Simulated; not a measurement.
**How the band gap of GeTe (Fm-3m, No. 225, 2 atoms in the cell; start mp-2612) moves with the method**

No measured value is used here.

```json
[
 {"level (code)": "dielectric-dependent PBEsol hybrid", "value (eV)": "0.21"},
 {"level (code)": "HSE06", "value (eV)": "0.33"},
 {"level (code)": "PBE0", "value (eV)": "0.79"},
 {"level (code)": "r²SCAN0", "value (eV)": "0.69"}
]
```

Computed values are for a static lattice. Spin–orbit coupling is included only where a level's name says +SOC; with heavier elements it mostly lowers gaps and can invert bands.  Values are at the PBEsol cell. Cutoffs differ between the levels. The program's density-functional and Hartree–Fock values are scalar-relativistic unless marked +SOC, with PAW data made under PBE.

This is the cubic rocksalt structure, GeTe's high-temperature phase, held here by symmetry. At low temperature GeTe is rhombohedral (R3m), and its gap differs from these values.

The program is a first-principles code.
